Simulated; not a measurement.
Input and output of a self-consistent single point for ZnGeP2 (I-42d, 8 atoms in the cell) (unnamed code).

Method of the run: HSE06, default PAW files made with PBE (plane waves; the unnamed code).

```xyz
8
Lattice="-2.6649 2.6649 5.2537 2.6649 -2.6649 5.2537 2.6649 2.6649 -5.2537" Properties=species:S:1:pos:R:3 pbc="T T T"
Zn     0.0000     2.6649     2.6269
Zn     0.0000     0.0000     0.0000
Ge     2.6649     0.0000     2.6269
Ge     0.0000     0.0000     5.2537
P      1.3325    -1.3082     3.9403
P      1.3568     1.3325     1.3134
P      1.3325     3.9731    -1.3134
P      1.3082     1.3325     6.5671
```

Reference input (self-consistent single point, DFT, PBE0, plane waves, default PAW files made with PBE): basis.ecutwfc = 420 eV; kpoints.mp_grid.grid = 3 3 3; hamiltonian.xc = pbe0; hamiltonian.pseudopotentials = {kind: paw} (the program's default PAW files); scf.occupations.method = fermi_dirac; scf.occupations.width = 0.05 eV. This run's input differs from it in these lines:

Unnamed-code input:
```diff
@@ -21,3 +21,3 @@
 hamiltonian:
-  xc: pbe0
+  xc: hse06
   pseudopotentials:
```

Output, abridged:

```
   [... inner SCF lines left out ...]
SCF 1 stopped early in 3 iterations: F = -18252.150620 eV  dr2 = 6.16e-5
Functional: x = pbe(κ = 0.804, μ = 0.2195149727645171) + 0.25 (exact − pbe) at short range (hse, ω = 0.20786987370883472 Å⁻¹), c = pbe(β = 0.06672455060314922); HSE06 as pw.x's `hse` composes it (authors' and Libxc's form: `xc: wpbeh`)
Exchange kernel: α = 0.2500, screened, ω = 0.2079 Å⁻¹, Wigner–Seitz truncation, v(0) = 1036.7349 eV·Å³, q-mesh 3×3×3, nearest image of the exchange supercell L = 15.99 Å, pair-density grid 24×24×24, without the augmentation charges, whose exchange [...]
SCF 2 stopped early in 8 iterations: F = -18256.042323 eV  dr2 = 3.38e-6
hybrid outer 1: dexx = +3.642e-2 eV, tail = 1.34e-4 eV
Exchange kernel: α = 0.2500, screened, ω = 0.2079 Å⁻¹, Wigner–Seitz truncation, v(0) = 1036.7349 eV·Å³, q-mesh 3×3×3, nearest image of the exchange supercell L = 15.99 Å, pair-density grid 24×24×24, without the augmentation charges, whose exchange [...]
SCF 3 converged in 6 iterations: F = -18256.041786 eV  dr2 = 6.79e-10
hybrid outer 2: dexx = +3.630e-6 eV, tail = 6.28e-8 eV, Δε = 3.25e-3 eV (about 9.25e-5 eV left of the loop's levels), ΔF = 3.22e-3 eV/Å (tail 7.08e-4)
hybrid SCF converged: 2 outer / 14 inner (+3 warm-up), last move |dexx| = 3.63e-6 eV, tail = 6.28e-8 eV
Stability not checked (fock_operator)
Free energy (F): -18256.041786 eV
Frozen-core exchange: fock
Internal energy: -18256.041786 eV  (E = F + TS)
E sigma→0 (E₀):  -18256.041786 eV
Fermi energy:    8.776721 eV
--- Forces (eV/Å), atoms counted from 1 ---
  atom   1  Zn    -0.00000000    -0.00000000     0.00000000
  atom   2  Zn     0.00000000     0.00000000     0.00000000
  atom   3  Ge     0.00000000    -0.00000000    -0.00000000
  atom   4  Ge     0.00000000     0.00000000    -0.00000000
   [... lines left out ...]
  atom   8  P     -0.03953318     0.00000000    -0.00000000
--- Stress (GPa, compression-positive) ---
        7.549899       0.000000       0.000000
        0.000000       7.549899      -0.000000
        0.000000      -0.000000       7.121966
  P = ⅓ Tr σ = 7.4073 GPa (74.073 kbar)
  The stress holds the Pulay correction. Without it, at fixed plane waves, as pw.x and ABINIT print it: P = 7.3308 GPa
```

The run converged, with 17 iterations in all over 3 SCF loops. Against the reference run the pressure goes from 7.20 to 7.41 GPa, the largest force goes from 0.044 to 0.040 eV/Å and the gap on the mesh goes from 2.592 to 1.919 eV.

The starting cell comes from a database of computed structures (which also holds hypothetical and non-ambient phases and stackings), without a prior relaxation at this level. Its lattice was rescaled by a random factor within 2.5 % of one. With a pressure of about 7 GPa the cell is away from its equilibrium volume at this level. The unnamed code's pressure includes its estimate of the finite-basis (Pulay) stress.

Cost on one core of a shared machine: roughly 2 min.
